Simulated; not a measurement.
```
CELL_PARAMETERS angstrom
      1.63364    -4.84868    -4.85136
      4.86328     1.60562     4.84942
     -4.87114    -4.86053     1.63889
ATOMIC_POSITIONS crystal
  W  0.87734 0.25399 0.87767
  Ta 0.93579 0.12728 0.44468
  W  0.43802 0.12222 0.93128
  W  0.49413 0.99614 0.50099
  Ta 0.74803 0.49487 0.74800
  Ta 0.81941 0.37900 0.31040
  W  0.30724 0.37142 0.81328
  Ta 0.37325 0.24644 0.37246
  Ta 0.62750 0.75520 0.62658
  Ta 0.68496 0.62110 0.18508
  Ta 0.00498 0.00353 0.99911
  W  0.18965 0.62853 0.68966
  W  0.25206 0.50464 0.25195
  Ta 0.55611 0.87266 0.06376
  W  0.06860 0.87773 0.56193
  W  0.12294 0.74524 0.12316
```

All values below come from PBE (plane waves to 420 eV, PAW). Spin–orbit coupling is left out; the runs are not spin-polarised; with elements this heavy it can move edges by tenths of an eV. Its k-point mesh 5×6×5, Fermi–Dirac width 0.05 eV.

Question: Give the composition and order of this alloy cell, and its volume and bond lengths.

Answer: A 16-atom cell of (W,Ta) started in the body-centred cubic structure, site fractions W 0.500, Ta 0.500, short-range order 0.00 in the first shell of the mixed sites (0 is random, a negative value favours unlike neighbours), space group P1 at the end.
- volume per atom: 17.05 Å³
- the bond lengths below pool the first and second neighbour shells of the bcc lattice (8 + 6 neighbours per atom), so the averages lie above the nearest-neighbour distance
- Ta–W bonds: 2.994 Å on average, from 2.771 to 3.322 (56)
- W–W bonds: 2.979 Å on average, from 2.734 to 3.283 (28)
- Ta–Ta bonds: 3.011 Å on average, from 2.794 to 3.289 (28)
